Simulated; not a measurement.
# PbS, response to strain and stress

Base system: PbS in the rock salt structure (space group Fm-3m, No. 225).

```
PbS
1.0
    0.00000     2.95134     2.95134
    2.95134     0.00000     2.95134
    2.95134     2.95134     0.00000
S Pb
1 1
Direct
  0.00000   0.00000   0.00000
  0.50000   0.50000   0.50000
```

Cartesian axes are those of the cell as printed.

Atoms relax in every strained cell; under biaxial strain the out-of-plane vector relaxes, under stress the whole cell.

All numbers come from PBEsol/PAW, no spin-orbit coupling.

Candidates:
(a) 0.5 GPa uniaxial compression along x
(b) 0.5 GPa uniaxial tension along x
(c) isotropic strain +0.90 %

Base values:

| Quantity | Value |
|---|---|
| Band gap | 0.19 eV |

Q: Order them by band gap, lowest first.

A: (a) 0.5 GPa uniaxial compression along x (0.18 eV), (b) 0.5 GPa uniaxial tension along x (0.20 eV), (c) isotropic strain +0.90 % (0.29 eV)

With Pb present, leaving out spin-orbit coupling can shift gaps and masses markedly. Relaxations keep the symmetry that start and load share; stability was not tested. Whether a small gap is open or closed can change with the level of theory.
